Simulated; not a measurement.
# MnSi, pressure series

The parent structure is MnSi (space group P2_13, No. 198; a = 4.518 Å; ferromagnetic).

Cell and atoms are relaxed at each pressure.

The values are results of PBE (plane waves to 420 eV, PAW, spin-orbit coupling left out), earlier PAW set, not measurements.

| case | largest site moment | volume per atom |
|---|---|---|
| base | 0.98 μB | 11.53 Å³ |
| pressure −2 GPa | 0.99 μB | 11.64 Å³ |
| pressure −1 GPa | 0.99 μB | [?] |
| pressure 0.9 GPa | 0.98 μB | 11.48 Å³ |
| pressure 2.1 GPa | 0.97 μB | 11.41 Å³ |
| pressure 4.5 GPa | 0.95 μB | 11.29 Å³ |
| pressure 9 GPa | 0.92 μB | 11.07 Å³ |
| pressure 15 GPa | 0.87 μB | 10.81 Å³ |
| pressure 22.5 GPa | [?] | 10.53 Å³ |
| pressure 30 GPa | [?] | 10.28 Å³ |

**Question.** Some entries are withheld; estimate them.

**Answer.** 
- pressure −1 GPa, volume per atom: 11.59 Å³
- pressure 22.5 GPa, largest site moment: 0.80 μB
- pressure 30 GPa, largest site moment: 0.73 μB

Other magnetic orders, which the real material may have, were not ruled out. Load acts through the strain it causes; cell and atoms are relaxed under it. Stability against distortions was not tested. Competing high-pressure phases were not computed.

The program is a code for electronic structure.
